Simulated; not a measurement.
A computed series for BN: response to strain

The reference is BN in the zinc blende structure (space group F-43m, No. 216; a = 3.606 Å). Axes: x, y, z lie along the cube axes.

Strains are applied to the cell and any free atomic positions relax.

Computed with PBEsol/PAW, spin-orbit coupling left out.

```json
[
 {"variant": "base", "electron mass": "0.89 mₑ along k, 0.29 mₑ across (at X)", "gap character": "–", "shortest interatomic distance": "1.561 Å", "band gap": "4.30 eV"},
 {"variant": "uniaxial strain ε_zz = −2.00 %", "electron mass": "0.85 mₑ along k, 0.30 mₑ across (at X)", "gap character": "indirect, Γ → M", "shortest interatomic distance": "1.551 Å", "band gap": "3.95 eV"},
 {"variant": "uniaxial strain ε_zz = −1.50 %", "electron mass": "0.86 mₑ along k, 0.30 mₑ across (at X)", "gap character": "indirect, Γ → M", "shortest interatomic distance": "1.554 Å", "band gap": "4.04 eV"},
 {"variant": "uniaxial strain ε_zz = −1.00 %", "electron mass": "0.87 mₑ along k, 0.30 mₑ across (at X)", "gap character": "indirect, Γ → M", "shortest interatomic distance": "1.556 Å", "band gap": "4.12 eV"},
 {"variant": "uniaxial strain ε_zz = −0.50 %", "electron mass": "0.88 mₑ along k, 0.30 mₑ across (at X)", "gap character": "indirect, Γ → M", "shortest interatomic distance": "1.559 Å", "band gap": "4.21 eV"},
 {"variant": "uniaxial strain ε_zz = +0.50 %", "electron mass": "0.89 mₑ along k, 0.30 mₑ across (at X)", "gap character": "indirect, Γ → X", "shortest interatomic distance": "1.564 Å", "band gap": "4.25 eV"},
 {"variant": "uniaxial strain ε_zz = +1.50 %", "electron mass": "0.88 mₑ along k, 0.30 mₑ across (at X)", "gap character": "indirect, Γ → X", "shortest interatomic distance": "1.569 Å", "band gap": "4.15 eV"},
 {"variant": "uniaxial strain ε_zz = +2.00 %", "electron mass": "0.88 mₑ along k, 0.30 mₑ across (at X)", "gap character": "indirect, Γ → X", "shortest interatomic distance": "1.572 Å", "band gap": "4.10 eV"},
 {"variant": "uniaxial strain ε_zz = +2.50 %", "electron mass": "0.88 mₑ along k, 0.30 mₑ across (at X)", "gap character": "indirect, Γ → X", "shortest interatomic distance": "1.574 Å", "band gap": "4.05 eV"},
 {"variant": "uniaxial strain ε_zz = +3.00 %", "electron mass": "0.88 mₑ along k, 0.30 mₑ across (at X)", "gap character": "indirect, Γ → X", "shortest interatomic distance": "1.577 Å", "band gap": "4.00 eV"}
]
```

Effective masses come from finite differences of ±0.01 Å⁻¹. Along k means along the line from Γ to the band edge. No phonon test of stability was made. k-point labels follow each cell's own Brillouin zone.
